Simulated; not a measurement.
Consider WSi2 (space group I4/mmm, No. 139; a = 3.229 Å, c = 7.870 Å; relaxed with 0.1 eV smearing). Axes: x, y, z lie along a, b, c of the conventional cell.

Method: Kohn–Sham DFT with the PBE functional, run with PAW and 420 eV plane waves, without spin-orbit coupling, earlier PAW set.

Strains are applied to the cell and any free atomic positions relax; under biaxial strain the out-of-plane vector relaxes too; under stress the whole cell relaxes.

One change was made to it. Results:

```tsv
quantity	base	after
energy relative to the base (free energy F)	0 meV/atom	+1.1 meV/atom
volume per atom	13.68 Å³	13.75 Å³
```

Q: Name the change that was made.
A. uniaxial stress, 3 GPa tension along x
B. biaxial strain −4.54 %, plane normal [001], relaxed out of plane
C. biaxial strain +1.28 %, plane normal [001], relaxed out of plane

A: A, uniaxial stress, 3 GPa tension along x. For comparison, the energy relative to the base in the other runs: biaxial strain +1.28 %, plane normal [001], relaxed out of plane gives +6.8 meV/atom; biaxial strain −4.54 %, plane normal [001], relaxed out of plane gives +96 meV/atom.

Beyond what the load breaks, stability against distortions was not tested. All final runs are without spin polarisation.
